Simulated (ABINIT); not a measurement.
A self-consistent single point of FeAl (P1, 2 atoms in the cell) with ABINIT

Level of theory: PBE, norm-conserving pseudopotentials (PseudoDojo nc-sr-05 PBE standard) (plane waves; ABINIT).

Input:

```
# FeAl, PseudoDojo nc-sr-05 PBE standard
pp_dirpath "./"
pseudos "Al.upf, Fe.upf"
acell 3*1.0
rprim
         5.4991030227    0.0000000000    0.0000000000
         0.0000000000    5.4991030227    0.0000000000
         0.0000000000    0.0000000000    5.4991030227
natom 2
ntypat 2
znucl 13 26
typat 1 2
xred
         0.4922900000    0.5006810000    0.5052760000
         0.0077100000    0.9993190000    0.9947240000
ecut 45
occopt 7
tsmear 0.136 eV
nband 15
kptopt 1
ngkpt 10 10 10
nshiftk 1
shiftk 0 0 0
nstep 50
toldfe 1.0e-09
prtwf 0
prtden 0
prtvol 1
```

Output, abridged:

```
 Symmetries : space group P1 (#  1); Bravais aP (primitive triclinic)

 -outvars: echo values of preprocessed input variables --------
            acell      1.0000000000E+00  1.0000000000E+00  1.0000000000E+00 Bohr
             ecut      4.50000000E+01 Hartree
              ixc     -101130
         kptrlatt       10    0    0      0   10    0      0    0   10
          kptrlen      5.49910302E+01
            natom           2
            nband          15
            ngfft          36      36      36
             nkpt         504
            nstep          50
             nsym           1
           ntypat           2
[... 29180 characters left out ...]
                 1.00000000E-01  5.00000000E-01  0.00000000E+00
                       2.00000000E-01  5.00000000E-01  0.00000000E+00
                       3.00000000E-01  5.00000000E-01  0.00000000E+00
   [... 454 lines left out ...]
         kptrlatt       10    0    0      0   10    0      0    0   10
          kptrlen      5.49910302E+01
            natom           2
            nband          15
            ngfft          36      36      36
             nkpt         504
            nstep          50
             nsym           1
           ntypat           2
           occopt           7
            rprim      5.4991030227E+00  0.0000000000E+00  0.0000000000E+00
                       0.0000000000E+00  5.4991030227E+00  0.0000000000E+00
                       0.0000000000E+00  0.0000000000E+00  5.4991030227E+00
          spgroup           1
           toldfe      1.00000000E-09 Hartree
           tsmear      4.99790825E-03 Hartree
            typat      1  2
             xred      4.9229000000E-01  5.0068100000E-01  5.0527600000E-01
                       7.7100000000E-03  9.9931900000E-01  9.9472400000E-01
            znucl       13.00000   26.00000
```

The run converged in 12 iterations.

The starting cell has typed, rounded lattice constants, without a prior relaxation at this level. Its atoms were displaced at random from the sites of space group no. 221. Spin polarisation is off. With a pressure of about -7 GPa the cell is away from its equilibrium volume at this level.

Cost on one core of a shared machine: roughly 20 min.
